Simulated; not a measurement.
Starting structure for CH3 on the 1x1 (111) surface of fcc Cu, one in a 2x2 cell, started at the site 'hollow Cu-Cu-Cu over Cu at depth 2.1 Å'.

```xyz
20
Lattice="5.1336 0.0000 0.0000 -2.5668 4.4458 0.0000 0.0000 0.0000 25.5000" Properties=species:S:1:pos:R:3 pbc="T T T"
Cu     0.0000     1.4819     9.6433
Cu    -1.2834     3.7049     9.6433
Cu     2.5668     1.4819     9.6433
Cu     1.2834     3.7049     9.6433
Cu     1.2834     0.7410    11.7147
Cu     0.0000     2.9639    11.7147
Cu     3.8502     0.7410    11.7147
Cu     2.5668     2.9639    11.7147
Cu     0.0000     0.0000    13.7853
Cu    -1.2834     2.2229    13.7853
Cu     2.5668     0.0000    13.7853
Cu     1.2834     2.2229    13.7853
Cu     0.0000     1.4819    15.8567
Cu    -1.2834     3.7049    15.8567
Cu     2.5668     1.4819    15.8567
Cu     1.2834     3.7049    15.8567
C      0.0000     0.0000    17.3567
H      1.0300     0.0000    17.7267
H     -0.5150     0.8920    17.7267
H     -0.5150    -0.8920    17.7267
```

Calculation: PBE (plane waves to 420 eV, PAW).

Set-up: 20 atoms, 6.2 Å thick at the start under the adsorbate (thin: gaps and levels are the slab's own); mesh 6x6x1; 0.1 eV smearing; dipole correction on; 8 atoms held, the rest relaxed; held to the start's symmetry, so lower structures may exist; spin-polarised, no spin-orbit, no U, no dispersion correction. Held atoms (counted from 1): 1, 2, 3, 4, 5, 6, 7, 8.

Q: Which atoms move most when this structure relaxes, how far, and what energy is gained?

A: the energy falls by 0.42 eV. The run ends with a moment of 0.0 μB a cell. At the end it is bonded to 3 Cu. In PBE it is, or lies within 0.03 eV of, the lowest of the starts that converged. Moves over a fifth of the largest (Å, atoms counted from 1):

| atom | Δx | Δy | Δz |
|---|---|---|---|
| H18 | -0.14 | -0.51 | 0.31 |
| H19 | 0.51 | 0.13 | 0.31 |
| H20 | -0.37 | 0.38 | 0.31 |
| C17 | 0.00 | 0.00 | 0.25 |

Path of the relaxation:

```json
[
 {"step": "1", "E − E_final (eV)": "0.416", "largest force component (eV/Å)": "0.591"},
 {"step": "2", "E − E_final (eV)": "0.161", "largest force component (eV/Å)": "0.719"},
 {"step": "3", "E − E_final (eV)": "0.043", "largest force component (eV/Å)": "0.708"},
 {"step": "4", "E − E_final (eV)": "0.028", "largest force component (eV/Å)": "0.386"},
 {"step": "5", "E − E_final (eV)": "0.003", "largest force component (eV/Å)": "0.191"},
 {"step": "6", "E − E_final (eV)": "0.000", "largest force component (eV/Å)": "0.048"},
 {"step": "7", "E − E_final (eV)": "0.000", "largest force component (eV/Å)": "0.002"}
]
```
